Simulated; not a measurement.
Registries of ZnO-ML on ZnO-ML (ZnO-ML a predicted or substrate-bound sheet, here free); energies are over the lowest registry tried, which need not be among these:

A. antiparallel, shifted by (2/3,1/3); facing Zn atop Zn
B. antiparallel, no shift; facing O atop Zn and Zn atop O
C. antiparallel, shifted by (1/3,2/3); facing O atop O

Levels used, each named beside its values: PBE+D3(BJ) (plane waves to 420 eV, PAW); PBE (plane waves to 420 eV, PAW); r2SCAN (plane waves to 500 eV, PAW). Geometries and values that name no level are of the first. No spin–orbit coupling; PBE gaps are too small against experiment. A dipole correction is on.

Q: Order them by energy over the lowest registry, lowest first.

A: B (0.0 meV/Å²), A (33.1 meV/Å²), C (36.7 meV/Å²)
